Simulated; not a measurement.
Take CsSnI$_{3}$ in the cubic perovskite structure (space group Pm-3m, No. 221; a = 6.2713 Å) as the base. Axes: x, y, z lie along the cube axes.

The values are results of PBE (plane waves to 420 eV, PAW, no spin-orbit coupling), not measurements.

Before the change:

```
Property                        Result
-----------------------------  -------
Shortest interatomic distance  3.136 Å
Band gap                       0.45 eV
```

The change: the cell is compressed by 3.00 % along z with no lateral relaxation, atoms relaxed at fixed cell.

**Question.** How does this affect the stress, shortest interatomic distance, energy relative to the base and band gap?

**Answer.** The stress (xx, yy, zz, yz, xz, xy; compression positive) amounts to (0.28, 0.28, 1.44, 0.00, 0.00, 0.00) GPa; the shortest interatomic distance falls by 0.094 Å (3.136 Å → 3.042 Å); the energy increases by 6.8 meV/atom; the band gap drops by 0.21 eV to 0.24 eV.

Spin-orbit coupling, missing from the scalar runs, can matter with I. The cells carry an imposed strain or load. Whether these cells are dynamically stable was not tested. Many cubic perovskites are stable only at high temperature; tilts and polar distortions were not tested. A zero or small gap of CsSnI3 under uniaxial strain ε_zz = −3.00 % can be the functional's error rather than a property of the material.

The program is a quantum-chemistry and plane-wave code.
